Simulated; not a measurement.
A structure of ZrSe2 on ZrSe2 on ZrSe2 on ZrSe2 on ZrSe2 (ZrSe2 octahedral (1T); facing Se atop Se, which symmetry holds and which is mostly a maximum against sliding) off equilibrium:

```xyz
15
Lattice="3.7550 0.0000 0.0000 -1.8775 3.2520 0.0000 0.0000 0.0000 46.2000" Properties=species:S:1:pos:R:3 pbc="T T T"
Se     1.8775     1.0840     9.0000
Zr     0.0000     0.0000    10.5800
Se     0.0000     2.1680    12.1600
Se     0.0000     2.1680    15.2600
Zr     1.8775     1.0840    16.8400
Se     0.0000     0.0000    18.4200
Se     3.7551     0.0000    21.5200
Zr     0.0000     2.1680    23.1000
Se     1.8775     1.0840    24.6800
Se     1.8775     1.0840    27.7800
Zr     0.0000     0.0000    29.3600
Se     0.0000     2.1680    30.9400
Se     0.0000     2.1680    34.0400
Zr     1.8775     1.0840    35.6200
Se     1.8775     3.2520    37.2000
```

All values below come from PBE+D3(BJ) (plane waves to 420 eV, PAW). Scalar-relativistic, without spin–orbit coupling. Its k-point mesh 9×9×1, Fermi–Dirac width 0.01 eV. A dipole correction is on.

Problem. What forces act on the atoms (eV/Å, in the order given)?

Solution. 
```json
[
 {"atom": "Se1", "Fx": "0.000", "Fy": "0.000", "Fz": "-0.151"},
 {"atom": "Zr2", "Fx": "0.000", "Fy": "0.000", "Fz": "0.060"},
 {"atom": "Se3", "Fx": "0.000", "Fy": "0.000", "Fz": "-0.209"},
 {"atom": "Se4", "Fx": "0.000", "Fy": "0.000", "Fz": "0.204"},
 {"atom": "Zr5", "Fx": "0.000", "Fy": "0.000", "Fz": "0.003"},
 {"atom": "Se6", "Fx": "0.000", "Fy": "0.000", "Fz": "-0.191"},
 {"atom": "Se7", "Fx": "0.000", "Fy": "0.000", "Fz": "0.191"},
 {"atom": "Zr8", "Fx": "0.000", "Fy": "0.000", "Fz": "0.000"},
 {"atom": "Se9", "Fx": "0.000", "Fy": "0.000", "Fz": "-0.191"},
 {"atom": "Se10", "Fx": "0.000", "Fy": "0.000", "Fz": "0.191"},
 {"atom": "Zr11", "Fx": "0.000", "Fy": "0.000", "Fz": "-0.003"},
 {"atom": "Se12", "Fx": "0.000", "Fy": "0.000", "Fz": "-0.204"},
 {"atom": "Se13", "Fx": "0.000", "Fy": "0.000", "Fz": "0.209"},
 {"atom": "Zr14", "Fx": "0.000", "Fy": "0.000", "Fz": "-0.060"},
 {"atom": "Se15", "Fx": "0.000", "Fy": "0.000", "Fz": "0.151"}
]
```
